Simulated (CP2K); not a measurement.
Worked example: self-consistent single point of BeO (P3m1, 4 atoms in the cell) in CP2K.

Method: CP2K 2026.2 with PBE, GPW, DZVP-MOLOPT-SR-GTH basis, GTH-PBE potentials (GTH_POTENTIALS).

The change in words: 1 x 1 x 1 supercell, one O atom moved by 0.02 angstrom along z. Reference geometry:
```yaml
crystal:
  lattice:
    - [2.69190, 0.00000, 0.00000]
    - [-1.34595, 2.33125, 0.00000]
    - [0.00000, 0.00000, 4.36686]
  atoms:
    - { symbol: Be, position: [0.66667, 0.33333, 0.50000] }
    - { symbol: Be, position: [0.33333, 0.66667, 0.00000] }
    - { symbol: O, position: [0.66667, 0.33333, 0.87800] }
    - { symbol: O, position: [0.33333, 0.66667, 0.37800] }
```

Reference input (self-consistent single point, DFT PBE, GPW, DZVP-MOLOPT-SR-GTH basis, GTH-PBE potentials (GTH_POTENTIALS)): CUTOFF = 600 Ry; REL_CUTOFF = 50 Ry; SMEAR/METHOD = FERMI_DIRAC; ELECTRONIC_TEMPERATURE = 580.23 K; KPOINTS/SCHEME = MONKHORST-PACK 5 5 3; XC_FUNCTIONAL = PBE; Be/BASIS_SET = DZVP-MOLOPT-SR-GTH-q4; Be/POTENTIAL = GTH-PBE-q4; O/BASIS_SET = DZVP-MOLOPT-SR-GTH-q6; O/POTENTIAL = GTH-PBE-q6; METHOD = GPW; EPS_DEFAULT = 1e-10. This run's input differs from it in these lines:

```diff
@@ -68,6 +68,6 @@
       SCALED
-      Be       0.66666667     0.33333333     0.50000000
-      Be       0.33333333     0.66666667     0.00000000
-      O        0.66666667     0.33333333     0.87800000
-      O        0.33333333     0.66666667     0.37800000
+      Be       0.66666700     0.33333300     0.50000000
+      Be       0.33333300     0.66666700     0.00000000
+      O        0.66666700     0.33333300     0.87800000
+      O        0.33333300     0.66666700     0.38258000
     &END COORD
```

Output, abridged:

```
 SCF WAVEFUNCTION OPTIMIZATION

  Step     Update method      Time    Convergence         Total energy    Change
     1 NoMix/Diag. 0.40E+00      -     1.86425229       -62.2408620860 -6.22E+01
     2 Broy./Diag. 0.40E+00      -     0.22579756       -59.1733558074  3.07E+00
     3 Broy./Diag. 0.40E+00      -     0.01288269       -61.6421625920 -2.47E+00
     4 Broy./Diag. 0.40E+00      -     0.00621027       -61.6380945191  4.07E-03
     5 Broy./Diag. 0.40E+00      -     0.00110043       -61.6431920239 -5.10E-03
     6 Broy./Diag. 0.40E+00      -     0.00040550       -61.6561930027 -1.30E-02
   [... 2 lines left out ...]
     9 Broy./Diag. 0.40E+00      -     0.00000182       -61.6557733647 -7.50E-05
    10 Broy./Diag. 0.40E+00      -     0.00000053       -61.6557773616 -4.00E-06
    11 Broy./Diag. 0.40E+00      -     0.00000012       -61.6557760260  1.34E-06
    12 Broy./Diag. 0.40E+00      -     0.00000001       -61.6557761329 -1.07E-07
  *** SCF run converged in    12 steps ***

  Overlap energy of the core charge distribution:               0.00000000000140
  Self energy of the core charge distribution:               -110.82790134804112
  Core Hamiltonian energy:                                     25.18716559455501
  Hartree energy:                                              36.92416869418385
  Exchange-correlation energy:                                -12.93920907361504
  Electronic entropic energy:                                  -0.00000000000000
  Fermi energy:                                                 0.35064661649841

  Total energy:                                               -61.65577613291592
  Total energy (extrapolated to T->0):                        -61.65577613291592

   [... lines left out ...]

 STRESS| Analytical stress tensor [bar]
 STRESS|                        x                   y                   z
 STRESS|      x        7.22993282889E+04  -4.74477530579E+02  -2.96981699388E-02
 STRESS|      y       -4.74477530579E+02   7.17498075270E+04  -7.95548297112E-01
 STRESS|      z       -2.96981699388E-02  -7.95548297112E-01   7.06168084623E+04
 STRESS| 1/3 Trace                                             7.15553147594E+04
```

The run converged in 12 iterations. Against the reference run the free energy rises by 1.2 meV/atom, the pressure stays near 7.16 GPa while the zz stress (positive for compression) goes from 7.62 to 7.06 GPa, the largest force goes from 0.050 to 0.432 eV/Å and the gap on the mesh goes from 7.658 to 7.610 eV.

The starting cell has typed, rounded lattice constants, without a prior relaxation at this level. Its lattice was rescaled by up to half a per cent. For this run, on top of that: 1 x 1 x 1 supercell, one O atom moved by 0.02 angstrom along z. Values carry the incompleteness of an atom-centred basis. With a pressure of about 7 GPa the cell is away from its equilibrium volume at this level.
